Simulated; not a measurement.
Defect: Mg vacancy in MgS (Fm-3m), charge state -2. The step: one Mg atom jumps into the vacancy from a nearby Mg site; the atom moves 3.54 Å along (0.00, -0.48, -0.48) of the unit cell; the moving atom starts with neighbours 2 S at 2.57, 2 S at 2.62, 2 S at 2.67 Å and ends with 2 S at 2.57, 2 S at 2.62, 2 S at 2.67 Å. DFT values are from the program (plane-wave PAW, 420 eV unless said) in a cell of 64 host sites, spin-restricted, static, with no finite-size correction. The charge state is imposed; whether it is stable for some Fermi level was not computed. Forms of the defect that were not tried may lie lower. For the PBE band: the saddle point's order was not checked, and it lies on a symmetry element of the cell, where a band can be held.

```json
[
 {"Level": "CHGNet universal potential (has no charge state), its own band", "Forward barrier (eV)": "0.89", "Cost of the band or of the saddle's single point": "-"},
 {"Level": "PBE, the Γ point alone, band relaxed", "Forward barrier (eV)": "1.09", "Cost of the band or of the saddle's single point": "about 7 core-minutes (a rough figure)"},
 {"Level": "PBE, a 2×2×2 k-point mesh shifted by half a step, same geometries", "Forward barrier (eV)": "1.12", "Cost of the band or of the saddle's single point": "around 2.0 core-minutes (rough)"}
]
```

The program is a code for electronic structure.
